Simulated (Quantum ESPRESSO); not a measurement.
# How a calculation on YO2F (Pm, 8 atoms in the cell) responds to its settings

```yaml
crystal:
  lattice:
    - [5.82159, 0.00000, 0.00000]
    - [0.00000, 3.73008, 0.00000]
    - [-2.57511, 0.00000, 5.38862]
  atoms:
    - { symbol: Y, position: [0.63456, 0.00000, 0.31958] }
    - { symbol: Y, position: [0.36143, 0.50000, 0.68785] }
    - { symbol: O, position: [0.08015, 0.00000, 0.40939] }
    - { symbol: O, position: [0.40102, 0.50000, 0.32929] }
    - { symbol: O, position: [0.67331, 0.50000, 0.11433] }
    - { symbol: O, position: [0.92147, 0.50000, 0.53530] }
    - { symbol: F, position: [0.61772, 0.00000, 0.69767] }
    - { symbol: F, position: [0.31034, 0.00000, 0.90658] }
```

Base run A: Quantum ESPRESSO 7.5 with PBEsol, GBRV 1.5 ultrasoft (PBESOL) pseudopotentials, self-consistent single point.

Its settings: ecutwfc = 40 Ry; ecutrho = 320 Ry; occupations = smearing; smearing = gauss; degauss = 0.0036749 Ry; potentials = {Y: y_pbesol_v1.4.uspp.F.UPF, O: o_pbesol_v1.2.uspp.F.UPF, F: f_pbesol_v1.4.uspp.F.UPF}; K_POINTS = automatic 4 5 4 0 0 0; conv_thr = 1e-10 Ry.

The starting cell comes from a database of computed structures (which also holds hypothetical and non-ambient phases and stackings), without a prior relaxation at this level. In the base run, with a pressure of about -8 GPa the cell is away from its equilibrium volume at this level. In the base run, forces exceed 1 eV/Å. Without a gap this mesh is coarse (it stands for a supercell whose shortest vector is 19 Å). All runs are without spin polarisation. With no O–O bonds in the cell, charge balance leaves holes on oxygen, which may carry magnetic moments, so a lower magnetic state isn't ruled out.

ΔF is the free energy per atom less that of run A. 

```csv
run,K_POINTS,ΔF (meV/atom),pressure (GPa),largest force (eV/Å),k-points
A,automatic 4 5 4 0 0 0,0.00,-7.62,1.241,30
B,automatic 2 3 2 0 0 0,1.42,-7.70,1.089,8
C,automatic 2 3 2 1 1 1,-3.6,-7.63,1.194,4
D,automatic 3 4 3 0 0 0,1.09,-7.59,1.210,15
E,automatic 3 4 3 1 1 1,0.41,-7.60,1.234,10
F,automatic 4 5 4 1 1 1,0.47,-7.62,1.234,24
G,automatic 4 6 4 1 1 1,-0.04,-7.63,1.253,24
H,automatic 4 5 4 0 0 1,-0.17,-7.63,1.235,24
```

Run G against A: The free energy stays essentially unchanged (within 1 meV/atom), the pressure moves little (-7.62 to -7.63 GPa) and the largest force goes from 1.241 to 1.253 eV/Å.

Run C against A: The free energy drops by 3.6 meV/atom, the pressure hardly changes (-7.62 to -7.63 GPa) and the largest force goes from 1.241 to 1.194 eV/Å.

Run E against A: The free energy stays essentially unchanged (within 1 meV/atom), the pressure hardly changes (-7.62 to -7.60 GPa) and the largest force moves little (1.241 to 1.234 eV/Å).
